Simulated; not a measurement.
Take FeAs$_{2}$ (space group Pnnm, No. 58; non-magnetic) as the base.

```xyz
6
Lattice="5.2436 0.0000 0.0000 0.0000 5.9061 0.0000 0.0000 0.0000 2.8408" Properties=species:S:1:pos:R:3 pbc="T T T"
Fe     0.0000     0.0000     0.0000
Fe     2.6218     2.9530     1.4204
As     0.9401     2.1285     0.0000
As     4.3035     3.7776     0.0000
As     3.5619     0.8245     1.4204
As     1.6817     5.0816     1.4204
```

All numbers come from plane-wave PAW DFT at the PBEsol level (unnamed code 420 eV), no spin-orbit coupling.

One change was made to it. Results:

The volume per atom drops by 0.62 Å³ (14.66 Å³ → 14.04 Å³); the smallest direct gap rises by 0.04 eV, from 0.52 eV to 0.56 eV; the band gap grows by 0.01 eV, from 0.25 eV to 0.26 eV.

Problem. Which change produced these results?
A. pressure 0.7 GPa
B. pressure −1 GPa
C. pressure 0.3 GPa
D. pressure 7.5 GPa

Solution. D, pressure 7.5 GPa. For comparison, the volume per atom in the other runs: pressure 0.7 GPa gives 14.60 Å³; pressure −1 GPa gives 14.76 Å³; pressure 0.3 GPa gives 14.63 Å³.

Load acts through the strain it causes; cell and atoms are relaxed under it. Whether these cells are dynamically stable was not tested. No other phases were tried under pressure. Starting moments died away, wholly or in part, for the base; another magnetic solution may exist. The final runs are not spin-polarised. The zero or small gap of FeAs2 can change with the level of theory.
